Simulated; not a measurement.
This concerns the energy of configuration A over configuration B. The value is E(A) − E(B).

Cell A: a slab of composition Ta14Fe2 built on Ta (bcc, Im-3m) (110), with 13 atoms on that crystal's sites, 16 atoms, rectangular cell of 3.32 × 4.70 Å (15.6 Å²), symmetry Pmm2 within 0.02 Å, 15.7 Å thick under 16 Å of vacuum, in-plane vectors held at the crystal's; planes from bottom to top: Ta2 × 6 | TaFe × 2, its two faces unlike (dipole correction applied); foreign atoms: Fe bound to 4 Ta at 2.46–2.70 Å; Fe bound to 2 Ta at 2.49 Å; spin state with PBE: parallel moments, net moment 1.8 μB a cell, k-point mesh 14×10×1.
```yaml
crystal:
  lattice:
    - [3.32027, 0.00000, 0.00000]
    - [0.00000, 4.69557, 0.00000]
    - [0.00000, 0.00000, 32.12930]
  atoms:
    - { symbol: Ta, position: [0.00000, 0.00000, 0.25394] }
    - { symbol: Ta, position: [0.50000, 0.50000, 0.25391] }
    - { symbol: Ta, position: [0.50000, 0.00000, 0.32384] }
    - { symbol: Ta, position: [0.00000, 0.50000, 0.32378] }
    - { symbol: Ta, position: [0.00000, 0.00000, 0.39684] }
    - { symbol: Ta, position: [0.50000, 0.50000, 0.39693] }
    - { symbol: Ta, position: [0.50000, 0.00000, 0.46977] }
    - { symbol: Ta, position: [0.00000, 0.50000, 0.47023] }
    - { symbol: Ta, position: [0.00000, 0.00000, 0.54337] }
    - { symbol: Ta, position: [0.50000, 0.50000, 0.54298] }
    - { symbol: Ta, position: [0.50000, 0.00000, 0.61723] }
    - { symbol: Ta, position: [0.00000, 0.50000, 0.61391] }
    - { symbol: Fe, position: [0.00000, 0.00000, 0.68342] }
    - { symbol: Ta, position: [0.50000, 0.50000, 0.68451] }
    - { symbol: Ta, position: [0.50000, 0.00000, 0.73995] }
    - { symbol: Fe, position: [0.00000, 0.50000, 0.74239] }
```

Cell B: a slab of Ta (bcc, Im-3m) cut along (110), 16 atoms, rectangular cell of 3.32 × 4.70 Å (15.6 Å²), symmetry Cmm2 within 0.02 Å, 15.9 Å thick under 16 Å of vacuum, in-plane vectors held at the crystal's; planes from bottom to top: Ta2 × 7 | Fe2, its two faces unlike (dipole correction applied); added, foreign or displaced atoms, above the top plane: two times Fe bound to 2 Ta at 2.51 Å; spin state with PBE: parallel moments, net moment 4.3 μB a cell, k-point mesh 14×10×1.
```yaml
crystal:
  lattice:
    - [3.32027, 0.00000, 0.00000]
    - [0.00000, 4.69557, 0.00000]
    - [0.00000, 0.00000, 32.12930]
  atoms:
    - { symbol: Ta, position: [0.00000, 0.00000, 0.25237] }
    - { symbol: Ta, position: [0.50000, 0.50000, 0.25237] }
    - { symbol: Ta, position: [0.50000, 0.00000, 0.32226] }
    - { symbol: Ta, position: [0.00000, 0.50000, 0.32226] }
    - { symbol: Ta, position: [0.00000, 0.00000, 0.39531] }
    - { symbol: Ta, position: [0.50000, 0.50000, 0.39531] }
    - { symbol: Ta, position: [0.50000, 0.00000, 0.46840] }
    - { symbol: Ta, position: [0.00000, 0.50000, 0.46840] }
    - { symbol: Ta, position: [0.00000, 0.00000, 0.54158] }
    - { symbol: Ta, position: [0.50000, 0.50000, 0.54158] }
    - { symbol: Ta, position: [0.50000, 0.00000, 0.61420] }
    - { symbol: Ta, position: [0.00000, 0.50000, 0.61420] }
    - { symbol: Ta, position: [0.00000, 0.00000, 0.68789] }
    - { symbol: Ta, position: [0.50000, 0.50000, 0.68789] }
    - { symbol: Fe, position: [0.50000, 0.00000, 0.74650] }
    - { symbol: Fe, position: [0.00000, 0.50000, 0.74650] }
```

Plane-wave PAW calculations with the program, its default PAW set, cutoff 420 eV. The structures are at rest with PBE, within the held lattices. Neutral cells; Fermi-Dirac smearing of at most 0.10 eV in the solids, energies taken to zero width. A dispersion term (D3(BJ), or D4 for r2SCAN) was computed beside these levels and is taken off wherever the name lacks it. Space groups of crystals are read within 0.01 Å. No zero-point or thermal terms. The structures are the rest points that the relaxations reached, not proven lowest. Spin-orbit coupling is left out. Spin states are those reached from the starting moments, not proven ground states. No correction for cell size. Cell A has symmetry Pmm2 within 0.02 Å and got no random move, so less symmetric positions, which may lie lower, weren't tried. Cell B has symmetry Cmm2 within 0.02 Å and got no random move, so less symmetric positions, which may lie lower, weren't tried.

Estimate the value that PBE returns for this input.

-0.26 eV for A less B, so A lies lower.
